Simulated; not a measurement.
AlAs (Imm2), the program with PBE with spin-orbit coupling, rigid bands: Condition of this run: uniaxial stress along [110] of 3.6 GPa (compression positive) (the target of the relaxation). band gap 1.12 eV, N_c = 1.23e19 cm⁻³ and N_v = 9.93e18 cm⁻³ at 300 K, conductivity masses along y (a = (-0.05, 2.79, 2.88) Å; b = (2.79, -0.05, 2.88) Å; c = (2.75, 2.75, 0.00) Å) of 0.392 mₑ (electrons) and 0.275 mₑ (holes). Take k_BT = 0.02585 eV.

Q: A film of it is 5 nm thick, with its normal along the direction named. Estimate the confinement energies in an infinite well.

A: ħ²π²/(2m t²) = 0.376 eV·nm²/(m/mₑ × t²) gives 38.4 meV for electrons and 54.7 meV for holes, so the gap would widen to about 1.21 eV. Finite barriers and nonparabolic bands lower this, and with several valleys or bands the heaviest mass along the normal sets the lowest level, not this average.

Q: What built-in voltage has an abrupt junction with N_A = 1e17 and N_D = 1e18 cm⁻³, all dopants ionised?

A: V_bi = E_g/e − (k_BT/e) ln(N_c N_v/(N_A N_D)) = 1.12 − 0.02585 × 7.11 = 0.94 V. It follows the computed gap one for one.

Q: Find the intrinsic carrier density and the intrinsic Fermi level.

A: n_i = √(N_c N_v) exp(−E_g/2k_BT) = 1.11e19 × exp(−21.66) = 4.3e9 cm⁻³. The level lies (k_BT/2) ln(N_v/N_c) = -3 meV from mid-gap (positive towards the conduction band). Each 0.1 eV added to the gap lowers n_i by a factor of 6.9.

Rigid, parabolic bands with the computed gap; masses take one relaxation time for all states. Geometry: cell and atoms relaxed with PBEsol.
